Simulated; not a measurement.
**H2 on the (0001) surface of wurtzite GaN (2x2 with 3 H on 4 top atoms; a constructed slab, bottom: 3 H on 4 bottom sites), one in a cell of 36 Å², started at the site 'hollow H'**

Host crystal: wurtzite GaN, with a band gap (PBE, scalar-relativistic without spin-orbit coupling).

Method: PBE with D3(BJ) dispersion (plane waves to 420 eV, PAW).

Slab: 48 atoms, 13.8 Å thick at the start with caps and adatoms under the adsorbate (thin: gaps and levels are the slab's own); k 4x4x1, smearing 0.01 eV, dipole-corrected; 23 atoms held, the rest relaxed; no symmetry held; no spin, no spin-orbit, no U. At the end no host atom lies within bonding distance. In D3-corrected PBE it is, or lies within 0.03 eV of, the lowest of the starts that converged.

| Property | Value |
|---|---|
| adsorption energy against H2(g) | -0.23 eV |
| gap of the slab on its k-mesh | 1.92 eV |
| highest filled level below the top vacuum level | 6.44 eV |
| change of the step from the bottom to the top vacuum level, against the clean slab | -0.41 eV |
| energy released by relaxation | 0.25 eV |
| height of the binding atom over the mean of the host atoms within 0.3 Å of the top one | 35.9 pm |
| nearest host atoms of the binding atom | Ga at 2.39 Å, H at 2.86 Å, H at 3.03 Å |
| largest move of a host atom | 0.07 Å |
| caution | the clean host was not checked against rearrangement in a larger or rattled cell |
| note | in the relaxation the adsorbate left its starting site by 1.6 Å |
| cost | roughly 60 core-minutes |

A negative adsorption energy means that the adsorbate is more stable on the surface than in its reference.
